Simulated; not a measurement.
## Point defect Al on the Zn site (Al_Zn) in zinc-blende ZnSe

All values below come from PBE, PAW (plane waves to 420 eV). The supercell holds 64 host sites (2×2×2 repeats of a cell of 8 atoms), with a 2×2×2 shifted k-point sampling for the final energies. Site at the start: the Zn site. Charged cells carry a point-charge image correction with potential alignment at far atoms. Dielectric constants: PBE linear response of the host. Host gap at this level: 1.15 eV. These values are not converged in cell size to better than tenths of an eV. Levels are measured in PBE's own, too narrow, gap. Spin–orbit coupling is left out. Each state is the lowest found from its start.

Formation energies E_f are given with the Fermi level at the valence-band maximum. Chemical conditions: Se-rich (Δμ(Zn) = -1.43 eV, Δμ(Al) = -2.11 eV, bounded by Al2Se3 (Cc); only phases computed here count, gases as isolated molecules at 0 K). Reference phases: Al: fcc Al, Zn: hcp Zn.

Charges with a result: +1, 0, −1. Others weren't obtained, and one of them could lie lower, also by skipping a charge.

```tsv
charge	moment (μB)	largest move off a lattice site (Å)	image correction with alignment (eV)	E_f, Se-rich (eV)
+1	not spin-polarised	0.05	0.14	-0.39
0*	quenched	0.04	–	–
−1*	not spin-polarised	0.04	–	–
```

* At this level the carrier isn't localised at the defect: at charge 0 electrons occupy the conduction band; at charge −1 electrons occupy the conduction band. Such a state is shallow or no state of the defect, and this cell gives it no level.

Starting moments that weren't kept: charge 0 began with 1 μB and ended with 0.0.

Only one start was run for each charge, so other sites or distortions weren't compared.
